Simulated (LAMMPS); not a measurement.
Melts of Al (fcc) with 90 % of Al sites Cu cooled to 300 K at several rates.

Method: classical MD, pair style eam/alloy, file AlCu.eam.alloy; code LAMMPS.

```
cooling rate (K/s)         state                  density  coordination number of Al by Cu       rough cost
------------------  ------------  -----------------------  -------------------------------  ---------------
1e+12               crystallised  8.00 g/cm³ (one sample)         11.3 (counted to 3.14 Å)  60 core-minutes
1e+13               part crystal  7.88 g/cm³ (one sample)         12.3 (counted to 3.30 Å)  10 core-minutes
1e+14                      glass  7.84 g/cm³ (one sample)         13.3 (counted to 3.50 Å)   6 core-minutes
```

Costs are rough and include melting and analysis.

Caution (rows 1e+12; 1e+13): the cell keeps the atom count and shape of the starting crystal, which eases freezing. At 1e+13 K/s the sample had crystallised only in part and was still ordering while its density and coordination were measured at 300 K, so both are values of a passing state, not of a finished crystal.
